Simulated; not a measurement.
ZnO 8H (hccchccc) (a stacking that need not occur in nature), space group P6_3mc.

```
CELL_PARAMETERS angstrom
      3.26838     0.00000     0.00000
     -1.63419     2.83050     0.00000
      0.00000     0.00000    21.29890
ATOMIC_POSITIONS crystal
  Zn 0.00000 0.00000 0.99997
  O  0.00000 0.00000 0.09377
  Zn 0.66667 0.33333 0.12480
  O  0.66667 0.33333 0.21881
  Zn 0.33333 0.66667 0.24987
  O  0.33333 0.66667 0.34388
  Zn 0.00000 0.00000 0.37494
  O  0.00000 0.00000 0.46896
  Zn 0.66667 0.33333 0.49997
  O  0.66667 0.33333 0.59377
  Zn 0.00000 0.00000 0.62480
  O  0.00000 0.00000 0.71881
  Zn 0.33333 0.66667 0.74987
  O  0.33333 0.66667 0.84388
  Zn 0.66667 0.33333 0.87494
  O  0.66667 0.33333 0.96896
```

Level of theory: PBE (plane waves to 420 eV, PAW). Scalar-relativistic, without spin–orbit coupling; PBE gaps are too small against experiment. Its k-point mesh 9×9×2, Fermi–Dirac width 0.01 eV.

List the levels next to the gap at Γ of this cell's own (folded) zone, from the top of the valence band (the table ends after a fixed count of bands, which can cut a degenerate set).


```csv
band,E − E_v (eV)
v4,-0.098
v3,-0.019
v2,0.000
v1,0.000
c1,0.663
c2,1.738
c3,1.805
c4,3.224
```
